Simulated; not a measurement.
The (100) surface of rutile TiO2 in its 1x1 cell (cut with top plane O, bottom plane O), outermost plane spacing 0.90 Å in the ideal cut

The numbers are results of r2SCAN, at the PBE geometry (plane waves to 500 eV, PAW), not measurements.

Set-up: 15 atoms, O10Ti5, 11.1 Å thick at the start; mesh 9x6x1; 0.025 eV smearing; dipole correction on; single point; on the structure that PBE left under its start's symmetry; no spin, no spin-orbit, no U.

| Quantity | Result |
|---|---|
| surface energy (mean of both faces) | 0.93 J/m^2 |
| ionisation potential (bulk valence edge below the top vacuum level) | 7.74 eV |
| electron affinity (the ionisation potential less the bulk band gap) | 5.56 eV |
| cost | around 100 core-seconds (rough) |
